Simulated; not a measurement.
# What pressure 15 GPa does to ZrSiO4

Consider ZrSiO₄ (space group I4_1/amd, No. 141; a = 6.6776 Å, c = 6.0239 Å).

One thing is altered: a hydrostatic pressure of 15 GPa.

Method: PBE, without spin-orbit coupling, earlier PAW set. Settings: 6×6×6 k-points, 0.05 eV Fermi–Dirac smearing.

The volume per atom falls by 0.69 Å³, from 11.19 Å³ to 10.50 Å³ and the density grows by 0.30 g/cm³ to 4.83 g/cm³. The lattice parameter a drops by 0.162 Å (6.678 Å → 6.516 Å) and the c/a ratio rises by 0.009, from 0.902 to 0.911. The shortest interatomic distance falls by 0.024 Å to 1.615 Å and the enthalpy H = E + PV relative to the base's energy is +1.01 eV/atom. The band gap grows by 0.37 eV (4.61 eV → 4.98 eV) (an upper bound: an edge found on the path is not a true extremum; the base alone).

Load acts through the strain it causes; cell and atoms are relaxed under it. Whether these cells are dynamically stable was not tested. No other phases were tried under pressure.
